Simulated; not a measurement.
Start of a relaxation of hcp Ti (0 0 1) on alpha quartz (0 0 1) (film strained to the substrate, faces as cut), prepared with a machine-learned potential:

```yaml
crystal:
  lattice:
    - [5.02113, 0.00000, 0.01495]
    - [-2.51056, 4.34842, -0.06593]
    - [-3.05935, 1.45440, 25.24325]
  atoms:
    - { symbol: Si, position: [0.01460, 0.40128, 0.07040] }
    - { symbol: Si, position: [0.61052, 0.40135, 0.21798] }
    - { symbol: Si, position: [0.53239, 0.89861, 0.14561] }
    - { symbol: O, position: [0.19901, 0.30836, 0.03305] }
    - { symbol: O, position: [0.66903, 0.72643, 0.18813] }
    - { symbol: O, position: [0.76815, 0.08228, 0.09963] }
    - { symbol: O, position: [0.84966, 0.55700, 0.02810] }
    - { symbol: O, position: [0.47210, 0.13625, 0.17432] }
    - { symbol: O, position: [0.21189, 0.64395, 0.11640] }
    - { symbol: Si, position: [0.12377, 0.34609, 0.29073] }
    - { symbol: Si, position: [0.70590, 0.35428, 0.43580] }
    - { symbol: Si, position: [0.63180, 0.85196, 0.36313] }
    - { symbol: O, position: [0.36907, 0.29312, 0.26307] }
    - { symbol: O, position: [0.75738, 0.68057, 0.40842] }
    - { symbol: O, position: [0.88050, 0.02207, 0.31864] }
    - { symbol: O, position: [0.94381, 0.45718, 0.24422] }
    - { symbol: O, position: [0.58009, 0.09804, 0.39135] }
    - { symbol: O, position: [0.30077, 0.60549, 0.33486] }
    - { symbol: Si, position: [0.23001, 0.30839, 0.50904] }
    - { symbol: Si, position: [0.76020, 0.76529, 0.58267] }
    - { symbol: O, position: [0.46027, 0.23834, 0.48067] }
    - { symbol: O, position: [0.86690, 0.52940, 0.61397] }
    - { symbol: O, position: [0.00499, 0.99696, 0.54143] }
    - { symbol: O, position: [0.03460, 0.41084, 0.46494] }
    - { symbol: O, position: [0.74846, 0.94823, 0.63234] }
    - { symbol: O, position: [0.42177, 0.58333, 0.55045] }
    - { symbol: Ti, position: [0.82474, 0.57719, 0.68721] }
    - { symbol: Ti, position: [0.48624, 0.91755, 0.68890] }
    - { symbol: Ti, position: [0.14195, 0.23472, 0.68845] }
    - { symbol: Ti, position: [0.55305, 0.26065, 0.77906] }
    - { symbol: Ti, position: [0.22863, 0.59766, 0.77823] }
    - { symbol: Ti, position: [0.89320, 0.93446, 0.77967] }
    - { symbol: Ti, position: [0.96080, 0.61262, 0.87627] }
    - { symbol: Ti, position: [0.63237, 0.93666, 0.87853] }
    - { symbol: Ti, position: [0.28178, 0.26517, 0.87760] }
    - { symbol: Ti, position: [0.66616, 0.26943, 0.96425] }
    - { symbol: Ti, position: [0.33613, 0.60220, 0.96660] }
    - { symbol: Ti, position: [0.00804, 0.93906, 0.97775] }
```

All values below come from PBE (plane waves to 420 eV, PAW). No spin–orbit coupling; the runs are not spin-polarised. Its k-point mesh 7×7×1, Fermi–Dirac width 0.05 eV.

Held fixed: cell quantities a, b, gamma; free forces relaxed under 0.04 eV/Å.

Q: What does it relax into, and how much energy is released?

A: The energy falls by 1.696 eV, and the end has space group P1.

```yaml
crystal:
  lattice:
    - [5.01895, -0.00277, -0.14854]
    - [-2.50988, 4.34929, -0.01481]
    - [-3.88001, 1.27355, 25.00332]
  atoms:
    - { symbol: Si, position: [0.92786, 0.38541, 0.06470] }
    - { symbol: Si, position: [0.58038, 0.38430, 0.21659] }
    - { symbol: Si, position: [0.48577, 0.88632, 0.14257] }
    - { symbol: O, position: [0.06218, 0.26782, 0.02248] }
    - { symbol: O, position: [0.62237, 0.70313, 0.18600] }
    - { symbol: O, position: [0.72915, 0.08642, 0.10112] }
    - { symbol: O, position: [0.73784, 0.53070, 0.02164] }
    - { symbol: O, position: [0.42088, 0.10859, 0.17391] }
    - { symbol: O, position: [0.16723, 0.64680, 0.10737] }
    - { symbol: Si, position: [0.12435, 0.33731, 0.29067] }
    - { symbol: Si, position: [0.75920, 0.35761, 0.43835] }
    - { symbol: Si, position: [0.65919, 0.85081, 0.36422] }
    - { symbol: O, position: [0.36141, 0.28326, 0.26333] }
    - { symbol: O, position: [0.79726, 0.68138, 0.41068] }
    - { symbol: O, position: [0.89582, 0.01561, 0.31974] }
    - { symbol: O, position: [0.92403, 0.44318, 0.24391] }
    - { symbol: O, position: [0.62455, 0.10554, 0.39193] }
    - { symbol: O, position: [0.31804, 0.60381, 0.33506] }
    - { symbol: Si, position: [0.30234, 0.30340, 0.51206] }
    - { symbol: Si, position: [0.85317, 0.79770, 0.58922] }
    - { symbol: O, position: [0.51402, 0.22759, 0.48149] }
    - { symbol: O, position: [0.03887, 0.64756, 0.63170] }
    - { symbol: O, position: [0.06935, 0.99773, 0.54344] }
    - { symbol: O, position: [0.10081, 0.42290, 0.46835] }
    - { symbol: O, position: [0.77669, 0.97514, 0.63039] }
    - { symbol: O, position: [0.52095, 0.55833, 0.55680] }
    - { symbol: Ti, position: [0.78421, 0.61762, 0.69722] }
    - { symbol: Ti, position: [0.46052, 0.95243, 0.68188] }
    - { symbol: Ti, position: [0.11406, 0.31156, 0.68343] }
    - { symbol: Ti, position: [0.49446, 0.24254, 0.78147] }
    - { symbol: Ti, position: [0.21946, 0.60946, 0.77888] }
    - { symbol: Ti, position: [0.85527, 0.96978, 0.77895] }
    - { symbol: Ti, position: [0.96121, 0.61395, 0.87660] }
    - { symbol: Ti, position: [0.60432, 0.89139, 0.87706] }
    - { symbol: Ti, position: [0.23985, 0.24965, 0.87803] }
    - { symbol: Ti, position: [0.67783, 0.23921, 0.95926] }
    - { symbol: Ti, position: [0.35953, 0.57571, 0.96998] }
    - { symbol: Ti, position: [0.01629, 0.91086, 0.97140] }
```
